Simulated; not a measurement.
**How the smallest direct gap on the k points sampled of Sr2TaNO3 (Immm, No. 71, 7 atoms in the cell; start mp-1218704) moves with the method**

No measured value is used here.

```json
[
 {"level (code)": "LDA", "value (eV)": "0.48", "cell (Å³/atom)": "14.11"},
 {"level (code)": "PBEsol+SOC", "value (eV)": "0.57", "cell (Å³/atom)": "14.49"},
 {"level (code)": "r²SCAN+SOC", "value (eV)": "___", "cell (Å³/atom)": "14.49"},
 {"level (code)": "dielectric-dependent PBEsol hybrid", "value (eV)": "1.74", "cell (Å³/atom)": "14.49"},
 {"level (code)": "HSE06+SOC", "value (eV)": "1.79", "cell (Å³/atom)": "14.49"},
 {"level (code)": "PBE0", "value (eV)": "2.50", "cell (Å³/atom)": "14.49"},
 {"level (code)": "r²SCAN0", "value (eV)": "___", "cell (Å³/atom)": "14.49"}
]
```

Question: Fill in the missing entries.

Answer: 
- r²SCAN+SOC, value (eV): 1.02
- r²SCAN0, value (eV): 2.77

Computed values are for a static lattice. Spin–orbit coupling is included only where a level's name says +SOC; with heavier elements it mostly lowers gaps and can invert bands.  The dielectric-dependent PBEsol hybrid took an exact-exchange fraction of 0.161 (1/ε∞ as computed). Values are at the PBEsol cell; LDA at the level's own relaxed cell. Cutoffs and k meshes differ between the levels. The program's density-functional and Hartree–Fock values are scalar-relativistic unless marked +SOC, with PAW data made under PBE.

A start named mp-… is a Materials Project structure, which need not be a measured phase.
